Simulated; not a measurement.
We consider MgO2H2 (P-3m1, No. 164), described by PBEsol-D3(BJ) (PAW).

Settings: plane-wave cutoff 520 eV, 12×12×8 k mesh (along the axes of the cell as run), Fermi–Dirac smearing 0.01 eV, scalar-relativistic PAW data made under PBE.

Properties against volume:

Shape and atoms are relaxed at each volume.

```json
[
 {"V (Å³/atom)": "7.278", "P (GPa)": "2.93", "direct gap at Γ (eV)": "4.831", "c (Å)": "4.390", "a (Å)": "3.094"},
 {"V (Å³/atom)": "7.430", "P (GPa)": "1.36", "direct gap at Γ (eV)": "4.707", "c (Å)": "4.435", "a (Å)": "3.110"},
 {"V (Å³/atom)": "7.582", "P (GPa)": "-0.01", "direct gap at Γ (eV)": "4.588", "c (Å)": "4.481", "a (Å)": "3.125"},
 {"V (Å³/atom)": "7.733", "P (GPa)": "-1.17", "direct gap at Γ (eV)": "4.475", "c (Å)": "4.530", "a (Å)": "3.139"},
 {"V (Å³/atom)": "7.885", "P (GPa)": "-2.13", "direct gap at Γ (eV)": "4.367", "c (Å)": "4.582", "a (Å)": "3.152"}
]
```

A straight line through the gaps at Γ against ln V gives a volume deformation potential dE_g(Γ)/d ln V of -5.8 eV: the gap at Γ widens under compression.

Note: the volume lies 7 % below that of the published cell; the bulk modulus comes from volumes at which shape and atoms were relaxed.
